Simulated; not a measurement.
A structure of tetragonal PbTiO3 (0 0 1) on cubic SrTiO3 (0 0 1) (film strained to the substrate, faces as cut) off equilibrium:

```
CELL_PARAMETERS angstrom
      3.93679     0.00000     0.07722
      0.00000     3.93679     0.00002
      1.53044     1.96853    26.92476
ATOMIC_POSITIONS crystal
  Sr 0.11791 0.99422 0.01157
  O  0.60213 0.49011 0.01981
  Sr 0.03016 0.91904 0.16191
  Ti 0.57204 0.45611 0.08776
  O  0.06226 0.45244 0.09515
  O  0.56217 0.95257 0.09487
  O  0.52145 0.41497 0.17008
  Sr 0.94816 0.84399 0.31201
  Ti 0.48895 0.38091 0.23817
  O  0.98122 0.37745 0.24510
  O  0.48124 0.87753 0.24494
  O  0.44147 0.33979 0.32040
  Sr 0.87892 0.77066 0.45867
  Ti 0.40962 0.30551 0.38896
  O  0.90304 0.30281 0.39437
  O  0.40467 0.80280 0.39439
  O  0.35359 0.26403 0.47190
  Pb 0.33375 0.22265 0.55472
  Ti 0.81288 0.68476 0.63046
  O  0.88752 0.71993 0.56012
  O  0.83991 0.18058 0.63886
  O  0.33759 0.68142 0.63732
  Pb 0.26516 0.14665 0.70566
  Ti 0.76353 0.60798 0.78394
  O  0.80160 0.64295 0.71453
  O  0.72008 0.10439 0.79137
  O  0.23214 0.60424 0.79172
  Pb 0.25217 0.07038 0.85923
  Ti 0.67233 0.53146 0.93712
  O  0.68078 0.56614 0.86784
  O  0.63433 0.02731 0.94542
  O  0.13867 0.52702 0.94600
```

All values below come from PBE (plane waves to 420 eV, PAW). Scalar-relativistic, without spin–orbit coupling; the runs are not spin-polarised. Its k-point mesh 6×6×1, Fermi–Dirac width 0.05 eV.

### Question
What forces act on the atoms (eV/Å, in the order given), and what is the pressure?

### Answer
```
atom      Fx      Fy      Fz
----  ------  ------  ------
Sr1   -0.020   0.000   0.085
O2     0.018   0.000  -0.048
Sr3    0.002   0.000   0.011
Ti4    0.029   0.000  -0.015
O5    -0.026   0.000  -0.045
O6    -0.011   0.000  -0.018
O7     0.011   0.000   0.124
Sr8    0.011   0.000  -0.096
Ti9    0.011   0.000  -0.199
O10   -0.007   0.000   0.038
O11   -0.005   0.000   0.054
O12   -0.002   0.000   0.260
Sr13   0.023   0.000  -0.259
Ti14   0.035   0.000  -0.485
O15   -0.028   0.000   0.172
O16   -0.006   0.000   0.171
O17    0.054   0.000  -0.045
Pb18  -0.113   0.000   0.313
Ti19  -0.056  -0.002   0.178
O20   -0.072   0.000  -0.046
O21   -0.002   0.002  -0.145
O22    0.101   0.000   0.024
Pb23   0.081   0.001   0.128
Ti24   0.011  -0.002   0.210
O25   -0.078  -0.001  -0.148
O26    0.155   0.001  -0.141
O27   -0.046   0.001  -0.140
Pb28  -0.057   0.000   0.140
Ti29   0.074   0.000   0.199
O30   -0.018   0.000  -0.103
O31    0.043   0.000  -0.096
O32   -0.109   0.000  -0.076
```

Pressure: -1.13 GPa.
